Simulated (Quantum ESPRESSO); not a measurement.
# Worked example: self-consistent single point of La₂Ti₂O₇ (Cmc2_1, 22 atoms in the cell) in Quantum ESPRESSO

Level of theory: PBEsol, SSSP 1.1.2 efficiency (PBE) pseudopotentials (plane waves; Quantum ESPRESSO).

Input as run:

```fortran
&CONTROL
  calculation = 'scf'
  prefix = 'pwscf'
  outdir = './work'
  pseudo_dir = './'
  verbosity = 'high'
  tprnfor = .true.
  tstress = .true.
/
&SYSTEM
  ibrav = 0
  nat = 22
  ntyp = 3
  ecutwfc = 55
  ecutrho = 440
  occupations = 'smearing'
  smearing = 'gauss'
  degauss = 0.00147
  input_dft = 'pbesol'
/
&ELECTRONS
  conv_thr = 1.0e-11
  mixing_beta = 0.4
/
ATOMIC_SPECIES
La   138.9055  La.GGA-PBE-paw-v1.0.UPF
Ti    47.8670  ti_pbe_v1.4.uspp.F.UPF
O     15.9990  O.pbe-n-kjpaw_psl.0.1.UPF
ATOMIC_POSITIONS {crystal}
La    0.297600000    0.702400000    0.662190000
La    0.702400000    0.297600000    0.162190000
La    0.447240000    0.552760000    0.244520000
La    0.552760000    0.447240000    0.744520000
Ti    0.837300000    0.162700000    0.203530000
Ti    0.162700000    0.837300000    0.703530000
Ti    0.939740000    0.060260000    0.741030000
Ti    0.060260000    0.939740000    0.241030000
O     0.780410000    0.219590000    0.418470000
O     0.219590000    0.780410000    0.918470000
O     0.883140000    0.116860000    0.550560000
O     0.116860000    0.883140000    0.050560000
O     0.346630000    0.653370000    0.243210000
O     0.653370000    0.346630000    0.743210000
O     0.450650000    0.549350000    0.768600000
O     0.549350000    0.450650000    0.268600000
O     0.989040000    0.010960000    0.476230000
O     0.010960000    0.989040000    0.976230000
O     0.092070000    0.907930000    0.559620000
O     0.907930000    0.092070000    0.059620000
O     0.202430000    0.797570000    0.436440000
O     0.797570000    0.202430000    0.936440000
K_POINTS {automatic}
4 4 3  0 0 0
CELL_PARAMETERS {angstrom}
   1.956273000   -12.794805000     0.000000000
   1.956273000    12.794805000     0.000000000
   0.000000000     0.000000000     5.568049000
```

Output, abridged:

```
     file O.pbe-n-kjpaw_psl.0.1.UPF: wavefunction(s)  2P renormalized

     Message from routine setup:
     using ibrav=0 with symmetry is DISCOURAGED, use correct ibrav instead
     G-vector sticks info
     --------------------
     sticks:   dense  smooth     PW     G-vecs:    dense   smooth      PW
     Sum        6257    3131    975               293215   103679   18085

     bravais-lattice index     =            0
     lattice parameter (alat)  =      24.4597  a.u.
     unit-cell volume          =    1881.0172 (a.u.)^3
     number of atoms/cell      =           22
     number of atomic types    =            3
     number of electrons       =       176.00
     number of Kohn-Sham states=          106
     kinetic-energy cutoff     =      55.0000  Ry
     charge density cutoff     =     440.0000  Ry
     scf convergence threshold =      1.0E-11
     mixing beta               =       0.4000
     number of iterations used =            8  plain     mixing
     Exchange-correlation= PBESOL
                           (   1   4  10   8   0   0   0)

     crystal axes: (cart. coord. in units of alat)
               a(1) = (   0.151139  -0.988512   0.000000 )
               a(2) = (   0.151139   0.988512   0.000000 )
               a(3) = (   0.000000   0.000000   0.430181 )

     reciprocal axes: (cart. coord. in units 2 pi/alat)
               b(1) = (  3.308202 -0.505811  0.000000 )
               b(2) = (  3.308202  0.505811 -0.000000 )
               b(3) = ( -0.000000  0.000000  2.324601 )

     ./La.GGA-PBE-paw-v1.0.UPF
     Pseudo is Projector augmented-wave + core cor, Zval = 11.0
     Shape of augmentation charge: BESSEL
     Using radial grid of 1101 points,  8 beta functions with:
     Q(r) pseudized with 0 coefficients

     ./ti_pbe_v1.4.uspp.F.UPF
     Pseudo is Ultrasoft + core correction, Zval = 12.0
     Using radial grid of  851 points,  6 beta functions with:
   [... lines left out ...]
        k(    3) = (   0.8270506   0.1264526   0.0000000), wk =   0.1666667
        k(    4) = (   0.8270506   0.1264526   0.7748671), wk =   0.3333333
        k(    5) = (  -1.6541012  -0.2529053   0.0000000), wk =   0.0833333
        k(    6) = (  -1.6541012  -0.2529053   0.7748671), wk =   0.1666667
        k(    7) = (   1.6541012   0.0000000   0.0000000), wk =   0.0833333
        k(    8) = (   1.6541012   0.0000000   0.7748671), wk =   0.1666667
        k(    9) = (  -0.8270506  -0.3793579   0.0000000), wk =   0.1666667
        k(   10) = (  -0.8270506  -0.3793579   0.7748671), wk =   0.3333333
        k(   11) = (   0.0000000  -0.2529053   0.0000000), wk =   0.0833333
        k(   12) = (   0.0000000  -0.2529053   0.7748671), wk =   0.1666667
        k(   13) = (  -3.3082024   0.0000000   0.0000000), wk =   0.0416667
        k(   14) = (  -3.3082024   0.0000000   0.7748671), wk =   0.0833333

     Dense  grid:   293215 G-vectors     FFT dimensions: ( 180, 180,  72)

     Smooth grid:   103679 G-vectors     FFT dimensions: ( 120, 120,  50)

     Initial potential from superposition of free atoms

     starting charge     171.9657, renormalised to     176.0000

     negative rho (up, down):  6.019E-03 0.000E+00
     Self-consistent Calculation

     iteration #  1     ecut=    55.00 Ry     beta= 0.40
     Davidson diagonalization with overlap

---- Real-time Memory Report at c_bands before calling an iterative solver
          2713 MiB given to the printing process from OS
           645 MiB allocation reported by mallinfo(arena+hblkhd)
------------------
     ethr =  1.00E-02,  avg # of iterations =  2.0

     negative rho (up, down):  6.881E-03 0.000E+00

     total energy              =   -2862.04623059 Ry
     estimated scf accuracy    <       3.30133086 Ry

     iteration #  2     ecut=    55.00 Ry     beta= 0.40
     Davidson diagonalization with overlap

---- Real-time Memory Report at c_bands before calling an iterative solver
          3139 MiB given to the printing process from OS
           697 MiB allocation reported by mallinfo(arena+hblkhd)
------------------
     ethr =  1.88E-03,  avg # of iterations =  2.9

     negative rho (up, down):  5.785E-03 0.000E+00

     total energy              =   -2862.85915216 Ry
   [... lines left out ...]
     estimated scf accuracy    <       0.19831459 Ry

   [... 17 blocks of this kind left out ...]

     iteration # 21     ecut=    55.00 Ry     beta= 0.40
     Davidson diagonalization with overlap

---- Real-time Memory Report at c_bands before calling an iterative solver
          3158 MiB given to the printing process from OS
           724 MiB allocation reported by mallinfo(arena+hblkhd)
------------------
     ethr =  1.00E-13,  avg # of iterations =  3.7

     negative rho (up, down):  5.814E-03 0.000E+00

     total energy              =   -2863.14659950 Ry
     estimated scf accuracy    <          2.3E-11 Ry

     iteration # 22     ecut=    55.00 Ry     beta= 0.40
     Davidson diagonalization with overlap

---- Real-time Memory Report at c_bands before calling an iterative solver
          3158 MiB given to the printing process from OS
           724 MiB allocation reported by mallinfo(arena+hblkhd)
------------------
     ethr =  1.00E-13,  avg # of iterations =  2.0

     negative rho (up, down):  5.814E-03 0.000E+00
     End of self-consistent calculation

          k = 0.0000 0.0000 0.0000 ( 12973 PWs)   bands (ev):

   -45.9348 -45.9342 -45.9024 -45.9024 -22.3398 -22.3317 -22.3218 -22.3208
   -22.3018 -22.2924 -22.2638 -22.2591 -22.2519 -22.2505 -22.1919 -22.1919
   -20.1799 -20.1151 -20.1139 -20.0435  -7.5251  -7.2895  -7.2168  -7.1803
    -6.7087  -6.7076  -6.4991  -6.4904  -6.3020  -6.2517  -6.1975  -6.1798
    -5.8226  -5.8007  -3.8251  -3.7736  -3.7400  -3.7261  -3.7089  -3.6053
    -3.5204  -3.3853  -3.1490  -2.9230  -2.8804  -2.3834   5.6114   5.8017
     5.9895   6.2177   6.4017   6.4762   6.4871   6.5602   6.6028   6.6702
     6.6747   6.9289   7.1424   7.1703   7.2085   7.2245   7.7354   7.7443
     7.7585   7.7708   7.8006   7.8814   7.9890   8.0207   8.2043   8.2609
     8.4026   8.5146   8.5659   8.6775   8.7027   8.8676   8.9024   8.9158
     9.0033   9.0631   9.1722   9.3349   9.4690   9.6249   9.6460   9.6536
    12.5922  12.7562  13.2770  13.3218  13.3265  13.5441  13.6694  13.7375
    13.7553  13.9247  14.0161  14.0347  14.3188  14.6959  14.7264  14.7398
    14.8151  14.8577

     occupation numbers
     1.0000   1.0000   1.0000   1.0000   1.0000   1.0000   1.0000   1.0000
     1.0000   1.0000   1.0000   1.0000   1.0000   1.0000   1.0000   1.0000
     1.0000   1.0000   1.0000   1.0000   1.0000   1.0000   1.0000   1.0000
     1.0000   1.0000   1.0000   1.0000   1.0000   1.0000   1.0000   1.0000
     1.0000   1.0000   1.0000   1.0000   1.0000   1.0000   1.0000   1.0000
     1.0000   1.0000   1.0000   1.0000   1.0000   1.0000   1.0000   1.0000
     1.0000   1.0000   1.0000   1.0000   1.0000   1.0000   1.0000   1.0000
     1.0000   1.0000   1.0000   1.0000   1.0000   1.0000   1.0000   1.0000
     1.0000   1.0000   1.0000   1.0000   1.0000   1.0000   1.0000   1.0000
     1.0000   1.0000   1.0000   1.0000   1.0000   1.0000   1.0000   1.0000
     1.0000   1.0000   1.0000   1.0000   1.0000   1.0000   1.0000   1.0000
     0.0000   0.0000   0.0000   0.0000   0.0000   0.0000   0.0000   0.0000
     0.0000   0.0000   0.0000   0.0000   0.0000   0.0000   0.0000   0.0000
     0.0000   0.0000

   [... lines left out ...]
     the Fermi energy is    11.2429 ev
!    total energy              =   -2863.14659950 Ry
   [... lines left out ...]
     atom   11 type  3   force =    -0.00000000   -0.00481490    0.00244960
     atom   12 type  3   force =     0.00000000    0.00481490    0.00244960
     atom   13 type  3   force =     0.00000000    0.00018661    0.00215196
     atom   14 type  3   force =     0.00000000   -0.00018661    0.00215196
     atom   15 type  3   force =    -0.00000000   -0.00105228    0.00059791
     atom   16 type  3   force =     0.00000000    0.00105228    0.00059791
     atom   17 type  3   force =    -0.00000000    0.00191529    0.00127639
     atom   18 type  3   force =     0.00000000   -0.00191529    0.00127639
     atom   19 type  3   force =     0.00000000   -0.00039175    0.00079407
     atom   20 type  3   force =     0.00000000    0.00039175    0.00079407
     atom   21 type  3   force =     0.00000000    0.00201176    0.00353559
     atom   22 type  3   force =     0.00000000   -0.00201176    0.00353559

     Total force =     0.016267     Total SCF correction =     0.000007

     negative rho (up, down):  5.814E-03 0.000E+00
          total   stress  (Ry/bohr**3)                   (kbar)     P=      -30.70
  -0.00021745   0.00000000   0.00000000          -31.99        0.00        0.00
   0.00000000  -0.00019782   0.00000000            0.00      -29.10        0.00
   0.00000000   0.00000000  -0.00021085            0.00        0.00      -31.02

   JOB DONE.
```

The run converged in 22 iterations.

The starting cell comes from a database of computed structures (which also holds hypothetical and non-ambient phases and stackings), without a prior relaxation at this level. Its lattice was rescaled by a random factor within 2.5 % of one. With a pressure of about -3 GPa the cell is away from its equilibrium volume at this level.

Cost on one core of a shared machine: roughly 70 min.
